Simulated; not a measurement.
Defect migration in zinc-blende CuBr: interstitial Cu, charge state +1. Calculation: PBE, PAW (plane waves to 420 eV).

Settings: 64 host sites, the relaxed PBE lattice, one k-point at (0.250, 0.250, 0.250), smearing 0.05 eV, spin-restricted, no image-charge correction. Static, classical nuclei. PBE gaps are too small, and in this host the defect's levels may merge with the bands. The charge state is imposed; whether it is stable for some Fermi level was not computed. Sites that were not tried may lie lower. The start lies 0.25 eV above the lowest site run (PBE).

Barriers: single points on a 2×2×2 k-point mesh shifted by half a step at the bands' geometries.

The step: a concerted move, in which Cu travels most. Atoms about the jump, Cartesian Å from the middle of the jump, before and after:

```csv
atom,x0,y0,z0,x1,y1,z1
Cu1,-0.57,0.62,0.25,0.57,-0.62,-0.25
Br2,1.25,1.78,-0.85,1.12,1.85,-0.77
Br3,-1.75,-1.17,-0.88,-1.85,-1.14,-0.78
Br4,1.02,-0.96,1.93,1.11,-1.09,2.13
Cu5,-2.45,2.28,-0.32,-1.33,1.27,-0.21
Br6,-1.84,1.73,2.08,-1.82,1.84,2.14
```

Q: Predict the transition state.

A: 
```
atom      x      y      z
----  -----  -----  -----
Cu1   -0.20   0.24   0.36
Br2    1.21   1.81  -0.83
Br3   -1.79  -1.17  -0.87
Br4    1.08  -1.06   2.02
Cu5   -2.31   1.41  -0.27
Br6   -1.74   1.80   2.15
```
It lies 0.20 eV above the start and 0.20 eV above the end. The program found a first-order saddle point.
